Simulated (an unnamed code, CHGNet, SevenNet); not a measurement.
# Volume per atom of Zr2Si (I4/mcm, No. 140, 6 atoms in the cell; start mp-1278) at several levels of theory

No measured value is used here.

```csv
level (code),value (Å³/atom)
CHGNet 0.3.0,19.63
CHGNet-r²SCAN,19.66
SevenNet-0,19.53
LDA (unnamed code),18.43
PBE (unnamed code),19.43
PBEsol (unnamed code),18.85
PBE-D3(BJ) (unnamed code),18.75
PBE-D4 (unnamed code),19.09
r²SCAN (unnamed code),19.40
r²SCAN-D4 (unnamed code),19.30
r²SCAN+rVV10 (unnamed code),19.27
```

CHGNet 0.3.0, CHGNet-r²SCAN, SevenNet-0, LDA, PBE, PBEsol, PBE-D3(BJ), PBE-D4, r²SCAN, r²SCAN-D4, r²SCAN+rVV10: the relaxation could not lower the start's symmetry, so the cell can be a saddle point above a distorted one. The unnamed code's density-functional and Hartree–Fock values are scalar-relativistic unless marked +SOC, with PAW data made under PBE.

Machine-learned potentials (CHGNet 0.3.0, CHGNet-r²SCAN, SevenNet-0) are trained on DFT data: a solid inside that data is no test of them.

A start named mp-… is a Materials Project structure, which need not be a measured phase.

The unnamed code is a quantum-chemistry and plane-wave program.
